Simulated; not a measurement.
Terminations of the (111) surface of germanium (Ge plane on top), measured from the surface 'H on every top atom'. Atoms come from or go to: As: rhombohedral As, F: ½ F2(g), Ge: germanium, H: ½ H2(g), I: ½ I2(g), In: tetragonal indium, N: ½ N2(g), Pb: fcc Pb. ΔE is the energy of forming the row's surface from that one (negative: more stable at these reservoirs); the vacuum level's shift is aligned on the shared bottom. No zero-point or thermal terms. These are constructed structures in small cells; real faces may alloy, dewet or reconstruct in larger ones, and not all known structures of the face are among them. Slabs of about 13 Å, Fermi-Dirac smearing of 0.025 eV. Bottom of the slabs: H caps. Relaxed from the named starts with such symmetry as they have, on meshes of like density; energies extrapolated to zero smearing; spin only where a row says so; no spin-orbit coupling, no U. Brackets mark spin-polarised runs, whose order is one that fits the cell. Where a second, spin-polarised start was run, the lower counts. A dash marks a value that is undefined for that row (no clear gap, or no work function of a gapped slab) or was not read reliably on its mesh.

Level of theory: PBE (plane waves to 420 eV, PAW).

```csv
surface,atoms added per 1x1,ΔE per 1x1 (eV),shift of the vacuum level (eV),work function (eV)
I on every top atom,"-1 H, +1 I",-0.65,0.62,4.82
"(√3x√3)R30° Pb adatom at T4 [spin start, no net moment]","-1 H, +0.333 Pb",0.38,-0.57,3.80
"full As adlayer on top sites [spin start, no net moment]","+1 As, -1 H",1.15,0.74,5.14
NH2 on every top atom,"+1 H, +1 N",___,-0.31,–
(√3x√3)R30° In adatom at H3,"-1 H, +0.333 In",___,-0.45,3.89
"Ge trimer, 2x2","+0.75 Ge, -1 H",___,0.22,–
F on every top atom,"+1 F, -1 H",___,2.79,–
2x2 cell from a buckled start,-1 H,0.57,0.18,–
```

Task: What belongs in the gaps?

Result: 
- NH2 on every top atom, ΔE per 1x1 (eV): -0.72
- (√3x√3)R30° In adatom at H3, ΔE per 1x1 (eV): 0.41
- Ge trimer, 2x2, ΔE per 1x1 (eV): 0.91
- F on every top atom, ΔE per 1x1 (eV): -2.96
